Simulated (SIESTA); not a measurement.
**Short convergence ladders for NaAu₂ (R3m, 6 atoms in the cell)**

```
NaAu2
1.0
    0.00000     3.93288     3.93288
    3.93288     0.00000     3.93288
    3.93288     3.93288     0.00000
Na Au
2 4
Direct
  0.75367   0.75367   0.75367
  0.50000   0.50000   0.50000
  0.12500   0.62500   0.12500
  0.12500   0.12500   0.12500
  0.62500   0.12500   0.12500
  0.12500   0.12500   0.62500
```

Base method: GGA PBEsol, numerical atomic orbitals TZP, PseudoDojo PBEsol standard norm-conserving potentials (rewritten from UPF to PSML) in SIESTA.

Base settings: XC.functional = GGA; XC.authors = PBEsol; potentials = PseudoDojo PBEsol standard; PAO.BasisSize = TZP; PAO.EnergyShift = 0.01 Ry; MeshCutoff = 400 Ry; kgrid.MonkhorstPack = 3 3 3; OccupationFunction = FD; ElectronicTemperature = 1160.45 K; MaxSCFIterations = 150.

**The cutoff of the real-space grid**

The second cell is the first with its lattice scaled by 0.98.

The k-point mesh stays at the base's, so the ladder's end is converged at best in this setting alone.

Only quantities that move along the ladder and can be compared are tabulated.

| MeshCutoff | free energy less the last step's (meV/atom) | energy of the compressed cell less the first (meV/atom) | pressure (GPa) | largest difference of a force vector from the last step's (eV/Å) |
|---|---|---|---|---|
| 200 Ry (214 Ry used) | -15.59 | -4.27 | -3.31 | 0.053 |
| 280 Ry (309 Ry used) | -5.81 | -5.67 | -3.41 | 0.023 |
| 320 Ry (335 Ry used) | -4.65 | -6.84 | -3.19 | 0.005 |
| 360 Ry (391 Ry used) | -3.00 | -5.95 | -3.39 | 0.004 |
| 480 Ry (482 Ry used) | -1.60 | -6.03 | -3.49 | 0.008 |
| 540 Ry (549 Ry used) | -1.00 | -6.13 | -3.22 | 0.005 |
| 600 Ry (695 Ry used) | -0.45 | -6.07 | -3.39 | 0.002 |
| 800 Ry (858 Ry used) | -0.21 | -6.10 | -3.36 | 0.003 |
| 960 Ry (1085 Ry used) | 0.00 | -6.13 | -3.33 | 0.000 |

Coarsest MeshCutoff that holds the forces within 0.01 eV/Å of the last step, with all finer ones: 320 Ry (335 Ry used); the step before is off by 0.023 eV/Å.

Coarsest MeshCutoff that holds the pressure within 0.05 GPa: not settled: the last two steps still differ by 0.04 GPa, over half the tolerance, so the ladder does not show it.

Coarsest MeshCutoff that holds the free energy within 2 meV/atom of the last step, with all finer ones: 480 Ry (482 Ry used); the step before is off by 3.0 meV/atom.

In the rows above, the energy difference between the two cells stays within 1 meV/atom of the last step's from 280 Ry on, the total only from 540 Ry on: much of the error is common to both cells and cancels. It cancels less where one cutoff gives the two cells different numbers of grid points, as at 400 Ry, where the difference is -7.34 meV/atom (the TZP row of the next table).

**The setting basis size**

Level: DFT, GGA PBEsol, numerical atomic orbitals TZDP, PseudoDojo PBEsol standard norm-conserving potentials (rewritten from UPF to PSML).

Moved along: PAO.BasisSize.

The second cell is the first with its lattice scaled by 0.98.

The mesh stays at the base's, so the ladder's end is converged at best in this setting alone.

The sets are ordered by size and need not be nested.

Only quantities that move along the ladder and can be compared are tabulated.

| basis (functions) | energy of the compressed cell less the first (meV/atom) | pressure (GPa) | largest difference of a force vector from the last step's (eV/Å) |
|---|---|---|---|
| SZ (50) | 26.91 | 0.67 | 0.029 |
| SZP (68) | -15.94 | -4.92 | 0.010 |
| DZ (76) | -44.04 | -8.29 | 0.042 |
| DZP (94) | -2.23 | -2.84 | 0.022 |
| TZP (120) | -7.34 | -3.49 | 0.019 |
| TZDP (138) | -9.91 | -3.96 | 0.000 |

Coarsest basis (functions) that holds the pressure within 0.2 GPa: not settled: the last two steps still differ by 0.47 GPa, over half the tolerance, so the ladder does not show it.

Coarsest basis (functions) that holds the energy of the compressed cell less the first within 2 meV/atom: not settled: the last two steps still differ by 2.6 meV/atom, over half the tolerance, so the ladder does not show it.

Coarsest basis (functions) that holds the forces within 0.005 eV/Å: not settled: the last two steps still differ by 0.019 eV/Å, over half the tolerance, so the ladder does not show it.

**The relaxed cell against the cutoff**

On NaAu₂ (Fd-3m, 6 atoms in the cell): atoms on their sites.

In this ladder: MD.TypeOfRun = CG; MD.Steps = 40; MD.MaxForceTol = 0.02 eV/Ang; MD.VariableCell = true; MD.MaxStressTol = 0.05 GPa.

The k-point mesh stays at the base's, so the ladder's end is converged at best in this setting alone.

Only quantities that move along the ladder and can be compared are tabulated.

| MeshCutoff | relaxed volume (Å³/atom) | relaxation steps |
|---|---|---|
| 200 Ry (206 Ry used) | 19.580 | 15 |
| 280 Ry (317 Ry used) | 19.470 | 4 |
| 340 Ry (344 Ry used) | 19.475 | 4 |
| 400 Ry (401 Ry used) | 19.468 | 8 |
| 480 Ry (496 Ry used) | 19.471 | 4 |
| 600 Ry (714 Ry used) | 19.469 | 4 |
| 800 Ry (881 Ry used) | 19.474 | 4 |

Coarsest MeshCutoff that holds the relaxed volume within 0.039 Å³/atom of the last step, with all finer ones: 280 Ry (317 Ry used); the step before is off by 0.11 Å³/atom.

At the lowest cutoff the cell relaxes to a volume 0.5 % larger than at the highest.

On the base run: the starting cell comes from a database of computed structures (which also holds hypothetical and non-ambient phases and stackings), without a prior relaxation at this level. Its lattice was rescaled by up to half a per cent. One atom was moved a little off its site on purpose. Values carry the incompleteness of an atom-centred basis. Without a gap this mesh is coarse (it stands for a supercell whose shortest vector is 17 Å).

Left out of this page: 2 runs of the series unsound by tests on forces, stress, charge or solver warnings; 6 runs of the series outside the window shown, repeating another row's setting, or not comparable.
